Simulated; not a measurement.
```yaml
crystal:
  lattice:
    - [3.28933, 0.00000, 0.00000]
    - [0.00000, 3.28933, 0.00000]
    - [0.00000, 0.00000, 32.96037]
  atoms:
    - { symbol: Lu, position: [0.00000, 0.00000, 0.00100] }
    - { symbol: N, position: [0.50000, 0.50000, 0.00016] }
    - { symbol: Lu, position: [0.50000, 0.50000, 0.07367] }
    - { symbol: N, position: [0.00000, 0.00000, 0.07371] }
    - { symbol: Lu, position: [0.00000, 0.00000, 0.14650] }
    - { symbol: N, position: [0.50000, 0.50000, 0.14650] }
    - { symbol: Lu, position: [0.50000, 0.50000, 0.21933] }
    - { symbol: N, position: [0.00000, 0.00000, 0.21928] }
    - { symbol: Lu, position: [0.00000, 0.00000, 0.29199] }
    - { symbol: N, position: [0.50000, 0.50000, 0.29283] }
    - { symbol: Hf, position: [0.50000, 0.50000, 0.36405] }
    - { symbol: C, position: [0.00000, 0.00000, 0.36451] }
    - { symbol: Hf, position: [0.00000, 0.00000, 0.43498] }
    - { symbol: C, position: [0.50000, 0.50000, 0.43466] }
    - { symbol: Hf, position: [0.50000, 0.50000, 0.50542] }
    - { symbol: C, position: [0.00000, 0.00000, 0.50538] }
    - { symbol: Hf, position: [0.00000, 0.00000, 0.57598] }
    - { symbol: C, position: [0.50000, 0.50000, 0.57595] }
    - { symbol: Hf, position: [0.50000, 0.50000, 0.64650] }
    - { symbol: C, position: [0.00000, 0.00000, 0.64650] }
    - { symbol: Hf, position: [0.00000, 0.00000, 0.71701] }
    - { symbol: C, position: [0.50000, 0.50000, 0.71705] }
    - { symbol: Hf, position: [0.50000, 0.50000, 0.78758] }
    - { symbol: C, position: [0.00000, 0.00000, 0.78762] }
    - { symbol: Hf, position: [0.00000, 0.00000, 0.85801] }
    - { symbol: C, position: [0.50000, 0.50000, 0.85834] }
    - { symbol: Hf, position: [0.50000, 0.50000, 0.92895] }
    - { symbol: C, position: [0.00000, 0.00000, 0.92849] }
```

All values below come from PBE (plane waves to 420 eV, PAW). Spin–orbit coupling is left out. Its k-point mesh 11×11×1, Fermi–Dirac width 0.05 eV.

This cell holds two materials in layers. Name them, and give its main results.

A (001) superlattice of 5 layers of LuN and 9 of HfC (both in the rock salt type), in-plane lattice that of HfC; the cell holds Lu5N5Hf9C9.
```
Item                                                                                                                                                                                 Result
----------------------------------------------------------------------  -------------------------------------------------------------------------------------------------------------------
strain of bulk LuN held on this lattice, in plane and along the normal                                                                                                -2.31 %, then +1.04 %
band offsets                                                            not given, since the middle of a layer isn't like its bulk (the averaged potential bends)
```
